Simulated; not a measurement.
Rutile FeF₂ was calculated with revPBE (plane waves, PAW).

Numerical settings: plane-wave cutoff 520 eV, 12×12×16 k mesh (along the axes of the cell as run), Fermi–Dirac smearing 0.05 eV, spin-polarised with parallel moments, scalar-relativistic PAW data made under PBE.

Shape and atoms are relaxed at each volume.

Pressure at four volumes; x = ln(V/13.092 Å³). One pressure is withheld.

| V (Å³/atom) | x | P (GPa) |
|---|---|---|
| 12.569 | -0.0408 | ? |
| 12.831 | -0.0201 | 1.78 |
| 13.092 | 0.0000 | -0.01 |
| 13.616 | 0.0392 | -3.01 |

### Question
Pass a parabola P(x) through the three rows shown, estimate the bulk modulus and its pressure derivative near zero pressure, and predict the withheld pressure.

### Answer
Slopes between the rows: (-0.01 − (1.78))/(0.0000 − (-0.0201)) = -89.05 and (-3.01 − (-0.01))/(0.0392 − (0.0000)) = -76.53 GPa. Their difference over the span 0.0593 is c = 12.52/0.0593 = 211.1 GPa, so P(x) = 1.78 + (-89.05)(x − (-0.0201)) + 211.1 (x − (-0.0201))(x − (0.0000)). At the middle row B = −dP/dx = −[-89.05 + 211.1 × 0.0201] = 84.8 GPa, and B′ = dB/dP = 2c/B = 5.0. At x = -0.0408 the parabola gives 3.80 GPa; the run gives 3.77 GPa. The Birch–Murnaghan fit to the energies at all volumes has B0 = 84.1 GPa and B′ = 4.7.

Note: the magnetic order was assumed, not searched for or taken from measurement; the relaxation could not lower the start's symmetry, so the cell can be a saddle point above a distorted one; the volume lies 8 % above that of the published cell; without U or exact exchange, gaps and moments of open d shells tend to come out too small; the bulk modulus comes from volumes at which shape and atoms were relaxed.
